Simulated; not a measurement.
Start from Al in the fcc (Cu type) structure (space group Fm-3m, No. 225; a = 4.0412 Å; relaxed with 0.1 eV smearing). Axes: x, y, z lie along the cube axes.

Method: PBE (plane waves to 420 eV, PAW, scalar-relativistic without spin-orbit coupling).

Before the change:

```
Item               Result
---------------  --------
Pressure          0.0 GPa
Volume per atom  16.50 Å³
```

Perturbation: biaxial strain +2.50 %, plane normal [111], relaxed out of plane (Cartesian); in-plane vectors clamped, the third vector and the atoms free.

Problem. How does this affect the energy relative to the base, pressure and volume per atom?

Solution. The energy goes up by 6.6 meV/atom; the pressure (mean of the normal stresses, compression positive) goes from zero to -1.7 GPa; the volume per atom rises by 0.43 Å³, from 16.50 Å³ to 16.93 Å³.

Stability against distortions was not tested.

The program is an electronic-structure code.
